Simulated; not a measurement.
```yaml
crystal:
  lattice:
    - [-0.01787, 4.90901, 5.02618]
    - [0.01256, -4.87794, 4.99534]
    - [5.15269, -4.90945, -0.01822]
  atoms:
    - { symbol: Ta, position: [0.28065, 0.96161, 0.03831] }
    - { symbol: Ta, position: [0.77902, 0.46751, 0.02651] }
    - { symbol: Ta, position: [0.22103, 0.52969, 0.97269] }
    - { symbol: Hf, position: [0.72301, 0.02323, 0.97197] }
    - { symbol: Ta, position: [0.75530, 0.99580, 0.47404] }
    - { symbol: Ta, position: [0.25315, 0.50462, 0.46507] }
    - { symbol: Ta, position: [0.74740, 0.50530, 0.52810] }
    - { symbol: Ta, position: [0.24109, 0.00260, 0.52292] }
    - { symbol: O, position: [0.39924, 0.96182, 0.37654] }
    - { symbol: O, position: [0.90335, 0.47331, 0.36783] }
    - { symbol: O, position: [0.20812, 0.65456, 0.62444] }
    - { symbol: O, position: [0.71767, 0.15460, 0.62282] }
    - { symbol: O, position: [0.52921, 0.33491, 0.12521] }
    - { symbol: O, position: [0.05149, 0.83358, 0.13917] }
    - { symbol: O, position: [0.08880, 0.27920, 0.87146] }
    - { symbol: O, position: [0.57923, 0.77810, 0.86909] }
    - { symbol: N, position: [0.84831, 0.65015, 0.73747] }
    - { symbol: O, position: [0.33681, 0.15446, 0.72713] }
    - { symbol: N, position: [0.90266, 0.09628, 0.27238] }
    - { symbol: N, position: [0.40431, 0.58911, 0.26689] }
    - { symbol: N, position: [0.11699, 0.88389, 0.77031] }
    - { symbol: N, position: [0.60249, 0.39398, 0.75718] }
    - { symbol: N, position: [0.62502, 0.86338, 0.23518] }
    - { symbol: N, position: [0.13766, 0.36029, 0.23728] }
```

All values below come from r2SCAN (plane waves to 500 eV, PAW). Scalar-relativistic, without spin–orbit coupling; the runs are not spin-polarised. Its k-point mesh 4×4×4, Fermi–Dirac width 0.01 eV.

Problem. Give the composition and order of this alloy cell, and its volume, bond lengths and gap.

Solution. A 24-atom cell of (Hf,Ta)O(O,N) started in the polar orthorhombic (Pca2_1) structure, site fractions Hf 0.125, Ta 0.875, O 0.125, N 0.875, short-range order -0.14 among the nearest mixed sites of the first mixed sublattice (0 is random, a negative value favours unlike neighbours), space group P1 at the end.
- volume per atom = 10.50 Å³
- N–Ta bonds (within 1.22 times the sum of covalent radii) = 2.090 Å on average, from 1.987 to 2.175 (25)
- O–Ta bonds (within 1.22 times the sum of covalent radii) = 2.115 Å on average, from 1.948 to 2.301 (24)
- Hf–O bonds (within 1.22 times the sum of covalent radii) = 2.175 Å on average, from 2.041 to 2.248 (4)
- Hf–N bonds (within 1.22 times the sum of covalent radii) = 2.158 Å on average, from 2.122 to 2.210 (3)
- r2SCAN gap over the mesh and listed points off it = 2.31 eV
